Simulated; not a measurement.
## KZnF3, element substitutions

Start from KZnF₃ in the cubic perovskite structure (space group Pm-3m, No. 221).

```
CELL_PARAMETERS angstrom
      4.05302     0.00000     0.00000
      0.00000     4.05302     0.00000
      0.00000     0.00000     4.05302
ATOMIC_POSITIONS crystal
  K  0.00000 0.00000 0.00000
  Zn 0.50000 0.50000 0.50000
  F  0.00000 0.50000 0.50000
  F  0.50000 0.00000 0.50000
  F  0.50000 0.50000 0.00000
```

Each row replaces one element on all its sites; cell and atoms are relaxed.

Method: PBEsol, spin-orbit coupling left out, earlier PAW set.

| variant | electron mass | band gap | volume per atom | width of the top valence band |
|---|---|---|---|---|
| base | 0.44 mₑ (at Γ) | 3.70 eV | 13.32 Å³ | 1.82 eV |
| Zn → V | 0.52 mₑ (at Γ) | 0.57 eV | 13.85 Å³ | 6.85 eV |
| Zn → Ge | 0.15, 1.3, 1.3 mₑ (at R) | 1.66 eV | 16.80 Å³ | 5.22 eV |
| F → Cl | 0.23 mₑ (at Γ) | 1.54 eV | 23.05 Å³ | 0.71 eV |

The magnetic state is the one reached from the starting moments; the real material's order can differ, and small cells can't hold many antiferromagnetic ones. Masses are band curvatures over ±0.01 Å⁻¹ around the edge. Whether these cells are dynamically stable was not tested. As relaxed here, KGeF3 and KZnCl3 are hypothetical phases, not in the database extracts checked. Many cubic perovskites are stable only at high temperature; tilts and polar distortions were not tested.
